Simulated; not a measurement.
Start from LiF in the rock salt structure (space group Fm-3m, No. 225; a = 4.0680 Å). Axes: x, y, z lie along the cube axes.

Computed with Kohn–Sham DFT with the PBE functional, run with PAW and 420 eV plane waves, no spin-orbit coupling.

Base values:

| Property | Result |
|---|---|
| Electron mass | 0.86 mₑ (at Γ) |

The change: biaxial strain −2.00 %, plane normal [001], relaxed out of plane (Cartesian); in-plane vectors clamped, the third vector and the atoms free.

Question: Estimate the effect on the valence-band top at Γ, out-of-plane strain and electron mass.

Answer: The valence-band top at Γ (three highest levels, from the VBM) is 0.00, -0.08, -0.08 eV; the out-of-plane strain is +1.85 %; the electron mass changes from 0.86 mₑ (at Γ) to 0.88 mₑ (at Γ).

The levels and masses belong to the bands next to the band gap. Effective masses come from finite differences of ±0.01 Å⁻¹. No phonon test of stability was made.
